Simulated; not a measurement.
This concerns the energy of configuration A over configuration B. The value is E(A) − E(B).

Cell A: a slab of composition Co9 built on Co (hcp, P6₃/mmc) (0001), with 8 atoms on that crystal's sites, 9 atoms, hexagonal cell of 2.49 Å (5.4 Å²), symmetry P3m1, 16.1 Å thick under 16 Å of vacuum, in-plane vectors held at the crystal's; planes from bottom to top: Co × 9; spin state with PBE: parallel moments, net moment 14.8 μB a cell, k-point mesh 21×21×1.
```xyz
9
Lattice="2.4933 0.0000 0.0000 1.2467 2.1593 0.0000 0.0000 0.0000 32.1013" Properties=species:S:1:pos:R:3 pbc="T T T"
Co     0.0000     0.0000     8.0158
Co     2.4933     1.4395     9.9759
Co     0.0000     0.0000    12.0196
Co     2.4933     1.4395    14.0279
Co     0.0000     0.0000    16.0471
Co     2.4933     1.4395    18.0698
Co     0.0000     0.0000    20.0749
Co     2.4933     1.4395    22.1271
Co     1.2467     0.7198    24.0978
```

Cell B: a slab of Co (hcp, P6₃/mmc) cut along (0001), 9 atoms, hexagonal cell of 2.49 Å (5.4 Å²), symmetry P-6m2, 16.1 Å thick under 16 Å of vacuum, in-plane vectors held at the crystal's; planes from bottom to top: Co × 9; all atoms within 0.5 Å of the crystal's sites, so no reconstruction; spin state with PBE: parallel moments, net moment 14.8 μB a cell, k-point mesh 21×21×1.
```
Co
1.0
    2.49334     0.00000     0.00000
    1.24667     2.15929     0.00000
    0.00000     0.00000    32.10132
Co
9
Direct
  0.00000   0.00000   0.24981
  0.66667   0.66667   0.31085
  0.00000   0.00000   0.37452
  0.66667   0.66667   0.43704
  0.00000   0.00000   0.50000
  0.66667   0.66667   0.56296
  0.00000   0.00000   0.62548
  0.66667   0.66667   0.68915
  0.00000   0.00000   0.75019
```

Computed with an electronic-structure code (plane waves, PAW), the program's default PAW set, cutoff 420 eV. The structures are at rest with PBE, within the held lattices. Neutral cells; Fermi-Dirac smearing of at most 0.10 eV in the solids, energies taken to zero width. A dispersion term (D3(BJ), or D4 for r2SCAN) was computed beside these levels and is taken off wherever the name lacks it. Nuclei at rest; no vibrational terms. Cells are local rest points, mostly with their start's symmetry. No search over spin orders was made beyond those shown. No correction for cell size. Cell A has symmetry P3m1 and got no random move, so less symmetric positions, which may lie lower, weren't tried.

Task: Estimate the value that PBE returns for this input.

Result: 0.01 eV for A less B, too close to call.

The program is a quantum-chemistry and plane-wave code.
